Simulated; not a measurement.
## Element substitutions in TiSi2

The parent structure is TiSi₂ (space group Cmcm, No. 63; a = 3.515 Å, b = 13.348 Å, c = 3.557 Å).

Each row replaces one element on all its sites; cell and atoms are relaxed.

Levels (PAW): PBEsol (420 eV, without spin-orbit coupling); r2SCAN (500 eV, without spin-orbit coupling).

Pressures by level, all at the geometries relaxed with PBEsol:

```
case      PBEsol   r2SCAN
-------  -------  -------
base     0.0 GPa  2.1 GPa
Si → Ag  0.0 GPa  3.7 GPa
Si → Sn  0.0 GPa  2.3 GPa
```

Single points use the geometry relaxed with PBEsol. Their cutoffs differ, which shifts pressures a little. No phonon test of stability was made. As relaxed here, TiAg2 and TiSn2 are hypothetical phases, not in the database extracts checked. All final runs are without spin polarisation. TiAg2 changed shape or symmetry markedly on relaxing and may have left the parent's structure type. TiAg2 has a high density of states at the Fermi level and may be magnetic at this level.
